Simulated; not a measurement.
A computed series for CaSe: pressure series

Base system: CaSe in the rock salt structure (space group Fm-3m, No. 225; a = 5.869 Å).

Cell and atoms are relaxed at each pressure.

Level of theory: PBEsol, no spin-orbit coupling.

```json
[
 {"variant": "base", "smallest direct gap": "2.85 eV", "band gap": "1.88 eV", "electron mass": "1.4 mₑ along k, 0.27 mₑ across (at X)", "volume per atom": "25.26 Å³"},
 {"variant": "pressure −2 GPa", "smallest direct gap": "2.91 eV", "band gap": "1.98 eV", "electron mass": "1.4 mₑ along k, 0.28 mₑ across (at X)", "volume per atom": "26.35 Å³"},
 {"variant": "pressure −1 GPa", "smallest direct gap": "2.88 eV", "band gap": "1.93 eV", "electron mass": "1.4 mₑ along k, 0.28 mₑ across (at X)", "volume per atom": "[?]"},
 {"variant": "pressure 0.3 GPa", "smallest direct gap": "2.84 eV", "band gap": "1.86 eV", "electron mass": "1.4 mₑ along k, 0.27 mₑ across (at X)", "volume per atom": "25.12 Å³"},
 {"variant": "pressure 0.7 GPa", "smallest direct gap": "2.83 eV", "band gap": "1.84 eV", "electron mass": "1.4 mₑ along k, 0.27 mₑ across (at X)", "volume per atom": "24.93 Å³"},
 {"variant": "pressure 1.5 GPa", "smallest direct gap": "2.80 eV", "band gap": "1.81 eV", "electron mass": "[?]", "volume per atom": "24.59 Å³"},
 {"variant": "pressure 3 GPa", "smallest direct gap": "2.75 eV", "band gap": "1.73 eV", "electron mass": "1.4 mₑ along k, 0.25 mₑ across (at X)", "volume per atom": "23.99 Å³"},
 {"variant": "pressure 5 GPa", "smallest direct gap": "2.69 eV", "band gap": "1.64 eV", "electron mass": "1.4 mₑ along k, 0.25 mₑ across (at X)", "volume per atom": "23.29 Å³"},
 {"variant": "pressure 7.5 GPa", "smallest direct gap": "2.61 eV", "band gap": "1.54 eV", "electron mass": "1.4 mₑ along k, 0.24 mₑ across (at X)", "volume per atom": "22.54 Å³"},
 {"variant": "pressure 10 GPa", "smallest direct gap": "2.54 eV", "band gap": "1.43 eV", "electron mass": "1.3 mₑ along k, 0.23 mₑ across (at X)", "volume per atom": "21.89 Å³"}
]
```

Q: Some entries are withheld; estimate them.

A: 
- pressure −1 GPa, volume per atom: 25.78 Å³
- pressure 1.5 GPa, electron mass: 1.4 mₑ along k, 0.26 mₑ across (at X)

Load acts through the strain it causes; cell and atoms are relaxed under it. Effective masses come from finite differences of ±0.01 Å⁻¹. Along k means along the line from Γ to the band edge. No phonon test of stability was made. Competing high-pressure phases were not computed.
